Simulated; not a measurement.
Take ZnInGaO$_{4}$ (space group R3m, No. 160; a = 3.356 Å, c = 26.111 Å (hexagonal axes)) as the base. This is an ordered model cell, with Ga and Zn in separate layers; in the real crystal (R-3m) they share one site at random, and the gap depends on their order.

The values are results of an electronic-structure code, PBE, PAW, cutoff 420 eV, no SOC, not measurements.

Base values:

The density is 6.14 g/cm³ and the band gap is 1.11 eV.

Now apply this change: a hydrostatic pressure of 15 GPa.

Problem. Predict the new density.

Solution. The density grows by 0.52 g/cm³, from 6.14 g/cm³ to 6.66 g/cm³.

Problem. Predict the new band gap.

Solution. The band gap rises by 0.32 eV, from 1.11 eV to 1.43 eV.

Load acts through the strain it causes; cell and atoms are relaxed under it. No phonon test of stability was made. Competing high-pressure phases were not computed.
